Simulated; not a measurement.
H on the 1x1 (100) surface of rock-salt YN (cut with top plane N + Y), one in a 2x2 cell, energies for each (48.1 Å²). Energies are against ½ H2(g), without zero-point or thermal terms; each row is named by its start, and symmetry kept H from moving sideways off that site, so a row need not be a minimum.

Level of theory: PBE (plane waves to 420 eV, PAW).

Which site binds most strongly?
(A) top N
(B) top Y
(C) hollow N-N-Y-Y

A, top N. Adsorption energies: top N -0.23 eV; hollow N-N-Y-Y 1.44 eV; top Y 1.70 eV.
